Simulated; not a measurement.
**YN (model structure, started from the GeS type, Fm-3m, No. 225, 8 atoms in the cell): properties by level of theory**

```
level (code)           lattice constant a (Å)  cohesive energy (eV/atom)  band gap (eV)
---------------------  ----------------------  -------------------------  -------------
PBEsol                         4.856                       6.87           0.08
r²SCAN                         4.896                       6.41           0.58
r²SCAN+rVV10                   4.884                       6.61           0.54
```

Computed values are for a static lattice. Spin–orbit coupling is included only where a level's name says +SOC; with heavier elements it mostly lowers gaps and can invert bands.  Each level is taken at its own relaxed cell. Cutoffs differ between the levels. The program's density-functional and Hartree–Fock values are scalar-relativistic unless marked +SOC, with PAW data made under PBE.

The program's density-functional and Hartree–Fock values are scalar-relativistic unless marked +SOC, with PAW data made under PBE.

Static lattice: no zero-point or thermal effects. The free yttrium atom behind the cohesive energies was started with three unpaired electrons, whereas its ground state (4d¹5s²) has one. If it stayed in the higher state, the cohesive energies are too large.

A model structure was made by putting elements into a prototype or built by hand; here it ended with the formula and space group of a phase in our tables.

The program is an electronic-structure code.
